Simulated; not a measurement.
Surface energy of the (110) surface of fcc Ag in its 1x1 cell, outermost plane spacing 1.47 Å in the ideal cut, worked from total energies, which count from the potentials' own zero.

These are PBEsol, at the PBE geometry (plane waves to 420 eV, PAW) values and carry that method's errors.

Slab: 8 atoms, 10.3 Å thick at the start (thin: gaps and levels are the slab's own); k 13x9x1, smearing 0.1 eV, dipole-corrected; single point; on the structure that PBE left under its start's symmetry; no spin, no spin-orbit, no U.

```csv
quantity,value
"slab, Ag8",-60175.9901 eV
"bulk cell, Ag, on the slab's in-plane mesh",-7522.2210 eV
area of one face,12.169 Å²
```

Q: What surface energy follows, as the mean over the slab's two faces?

A: the slab holds N = 8 bulk cells, so E(slab) − N·E(bulk) = 1.778 eV. Divided by 2A = 24.34 Å² this is 73.0 meV/Å², and with 1 eV/Å² = 16.02 J/m², γ = 1.17 J/m².
